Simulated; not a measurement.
A periodic model of liquid or glassy (it is in mid-quench) Hf36O70: The frame is taken from the quench, at a set temperature of 2392 K (mean kinetic temperature of the ramp that ends there 2410 K), run with the CHGNet potential and a short-range wall. O atoms were pushed apart under 1.9 Å during the dynamics, to hinder bonds among them. The volume is set by the preparation, not predicted. It is a model cell: composition and starting density were chosen by hand, and all elements were melted together. Formal charges leave 4 electrons over. Levels lie close to the Fermi energy in this frame, and no moments were tried. The stretch lasted under a few ps.

```xyz
106
Lattice="11.4249 0.0000 0.0000 0.0000 11.4249 0.0000 0.0000 0.0000 11.4249" Properties=species:S:1:pos:R:3 pbc="T T T"
Hf    10.6545     7.4372     9.0780
Hf     1.3556     0.1274     6.3817
Hf     5.8974     6.8482     0.1196
Hf    10.0101     6.7427     1.1544
Hf     4.0032    10.4514     6.4746
Hf    10.4027     1.3403     8.8644
Hf     3.9894     0.6632     0.8955
Hf     6.2685     0.7188     4.1371
Hf     9.4213     2.3737     2.3892
Hf     0.7178     0.9861     2.0229
Hf     8.1572     6.4303     7.0156
Hf     5.3396     7.5177     4.2799
Hf     9.7885    10.0967    11.1412
Hf     2.4794     6.5119     6.1534
Hf     7.0835     0.7913     7.2769
Hf    10.7573     7.8710     4.8523
Hf     5.6250     3.2752     2.5546
Hf     7.8883     1.5041    11.2549
Hf     8.2236     4.5284    10.2030
Hf     2.3189     0.9603     9.5706
Hf     9.9825     9.8043     6.9078
Hf     5.4382     3.2210     9.0627
Hf     0.0755     3.7685    10.7964
Hf     5.0410     6.3921     8.1171
Hf     2.1924     6.3125    10.3016
Hf     3.1553     9.8192     2.9328
Hf     9.1823     3.0830     5.7109
Hf     8.2665     5.4303     4.0342
Hf     4.7327     3.9430     5.6830
Hf     6.8450     9.3827     1.5047
Hf     9.3282    10.5102     3.1697
Hf     3.0672     4.2851     1.5347
Hf     1.5143     3.5555     4.3765
Hf     1.7097     6.8422     2.3068
Hf     7.2756     9.4994     9.0476
Hf     1.3375     9.6901    10.9762
O      8.6201     5.7577     2.3787
O      7.7679     3.4026     0.5566
O      4.8703     5.2181     2.1340
O      5.7417    10.6856     8.6150
O      0.5285     2.5700     8.7816
O      7.3562    10.6981     3.1172
O      9.7289     7.7907     6.9913
O      2.3709     2.9138     2.6377
O      9.2638     0.4319    10.3047
O      1.9689     4.1432    11.0186
O      8.1714    10.4402     7.3440
O      6.1315     0.7031     0.5184
O      7.0025     7.5819     8.0243
O      7.0184     2.0141     9.4555
O     10.5421     8.2813     0.0868
O      0.1630     9.4774     5.7714
O      9.3656     6.6047     5.2153
O      5.8830    11.3776     5.8461
O      2.4995    10.8825     7.8676
O      2.9948    10.6858    10.8906
O      0.5900     5.7696     1.1369
O      6.0945     8.7225    11.1219
O      2.5797    10.1645     4.9223
O      6.4524     4.9852     9.1742
O      9.1654     6.1073     8.9749
O      2.6483     0.4391     2.7004
O      0.5598     6.5273     5.7908
O      7.1005     7.3804     5.0525
O      9.2800     9.5241     4.7708
O      8.0386     9.8289    10.8775
O      6.9400     1.7842     2.5680
O      0.5591    10.8244     9.6193
O      1.7368     1.8146     5.5667
O      3.8152     2.2091     9.4601
O      2.8773     6.3843     0.6213
O      9.2126     3.4497     3.9114
O      5.1584     9.4673     4.6537
O      1.9265     1.2825    11.4033
O      2.6315     8.0634     3.6726
O      7.7069     1.6280     5.3196
O      4.5836     5.9965     5.7335
O      4.6254     8.0535     6.4610
O     11.0079     3.5818     5.6105
O      6.4212     4.6707     4.4313
O      9.0995     1.4974     7.5567
O      6.1817     2.6046     7.1092
O      9.8486     9.4004     8.9082
O      4.8304     2.0913     4.1729
O     10.9468     2.4322     1.3019
O      4.5106     4.5009     7.7322
O      2.7859     6.5014     7.9641
O      9.1886     0.4829     1.1569
O      9.7013     5.1127    11.3864
O      2.8015     4.4203     5.7458
O      8.8147     9.1162     1.6581
O      1.2419     8.0684     9.4802
O      0.1811    10.6587     1.0337
O      8.0041     4.3492     6.5817
O     11.0041     0.1400     7.0405
O     11.2596     7.7124     2.8524
O      9.5905     3.2992     9.7467
O      4.8781    10.5380     2.2729
O      7.7591     6.2671     0.1486
O      2.2400     5.4890     3.4995
O      2.2846     8.8088     1.1049
O      4.3516     6.6377    10.0084
O     10.5275     0.8283     3.3535
O      4.2956     2.4580     1.1024
O      0.2778     5.6350     9.6851
O      6.4643     7.6865     2.1957
```

All values below come from PBE, scalar-relativistic without spin-orbit coupling (plane waves to 420 eV, PAW). Sampling: the zone centre alone; Fermi-Dirac width 0.1 eV; no spin polarisation. One k-point is coarse where levels lie close to the Fermi energy, as here: forces can move by some tenths of an eV/Å on a denser mesh.

Question: What static pressure (without the ions' kinetic part) does the frame have on this sampling and cutoff?

Answer: 2.05 GPa

Question: What forces act on the atoms?

Answer: 
```tsv
atom	Fx	Fy	Fz
Hf1	0.65	-1.07	-0.24
Hf2	-0.72	-1.47	-3.60
Hf3	-0.26	-1.33	1.55
Hf4	-0.32	-2.44	0.83
Hf5	3.92	-4.77	-2.37
Hf6	1.02	-0.78	0.19
Hf7	0.85	-4.81	-0.81
Hf8	1.41	-1.30	-1.29
Hf9	-3.10	-3.29	-1.98
Hf10	2.23	-1.67	-1.32
Hf11	2.08	-0.96	-1.09
Hf12	0.58	1.33	3.32
Hf13	3.55	2.66	2.00
Hf14	1.31	-0.04	-2.58
Hf15	0.32	1.50	0.64
Hf16	2.48	-0.70	-0.39
Hf17	0.79	0.69	0.74
Hf18	-3.97	-1.07	1.68
Hf19	-0.48	2.79	1.49
Hf20	-1.12	-0.82	-0.76
Hf21	-0.36	1.08	-0.26
Hf22	0.68	-1.26	-2.58
Hf23	-1.72	2.49	-1.19
Hf24	-1.33	1.47	-1.68
Hf25	-0.98	-0.60	-3.84
Hf26	-0.38	0.12	1.05
Hf27	0.21	-3.54	7.00
Hf28	-3.04	-0.07	5.98
Hf29	2.48	0.41	1.24
Hf30	-0.65	4.19	-0.69
Hf31	-0.98	0.73	-2.76
Hf32	0.41	1.69	-2.48
Hf33	-1.05	-0.38	3.23
Hf34	-0.43	5.27	-1.02
Hf35	-1.69	-0.15	-1.54
Hf36	1.62	-1.90	0.73
O37	2.15	1.65	-5.03
O38	0.19	-0.88	0.06
O39	-0.20	-1.28	-1.35
O40	1.60	-0.18	-0.83
O41	1.24	-0.77	2.55
O42	0.85	-0.35	0.16
O43	1.46	0.25	2.34
O44	-3.10	-0.60	1.86
O45	1.70	1.31	-3.61
O46	1.93	0.43	0.58
O47	-2.10	0.00	0.85
O48	-0.35	-0.82	-1.52
O49	-2.20	1.66	2.00
O50	-0.03	0.11	0.02
O51	1.58	-0.99	-3.25
O52	1.35	-0.10	0.01
O53	-1.22	-3.12	-1.60
O54	-2.36	-0.50	3.83
O55	1.97	0.84	-0.40
O56	1.99	1.23	-1.08
O57	-3.62	-0.94	-0.84
O58	-1.31	-1.12	-0.47
O59	0.81	2.82	3.30
O60	0.29	1.13	0.76
O61	-0.94	0.12	-1.18
O62	-0.92	-1.16	-1.97
O63	0.43	0.90	-0.47
O64	-0.13	-1.81	0.17
O65	0.63	-0.77	1.47
O66	-4.42	-0.37	-0.99
O67	1.88	2.18	0.12
O68	-1.70	2.79	-0.26
O69	0.40	0.90	-1.08
O70	-0.20	-0.70	0.13
O71	1.88	-0.65	3.07
O72	-1.41	3.67	-2.87
O73	-1.31	-0.81	-2.24
O74	-1.02	1.61	2.81
O75	1.37	-1.35	0.92
O76	-0.04	-1.60	-0.70
O77	0.63	-0.83	-1.42
O78	-2.03	1.58	2.02
O79	2.60	0.25	-1.05
O80	-1.48	-1.97	-1.62
O81	-2.59	1.81	-2.17
O82	-2.91	0.40	0.65
O83	-0.14	-0.92	2.68
O84	-0.25	2.69	-0.16
O85	2.56	2.63	-3.05
O86	0.10	-1.03	-0.39
O87	0.40	-0.36	2.57
O88	-1.06	0.09	1.97
O89	3.93	-0.33	1.19
O90	-1.79	-0.91	-0.35
O91	1.71	0.15	1.20
O92	-0.31	-0.17	1.99
O93	-0.37	0.87	0.62
O94	0.97	3.04	-0.10
O95	-1.05	0.86	1.78
O96	-0.88	-0.63	0.28
O97	2.24	-3.43	-0.67
O98	0.23	0.18	-1.73
O99	-2.31	1.29	-1.54
O100	0.28	-3.55	0.16
O101	0.28	-0.03	2.45
O102	0.96	-0.17	-0.03
O103	0.15	-0.22	0.33
O104	0.95	5.58	1.17
O105	0.37	-0.04	0.29
O106	-2.35	-1.53	0.48
```
(forces in eV/Å)
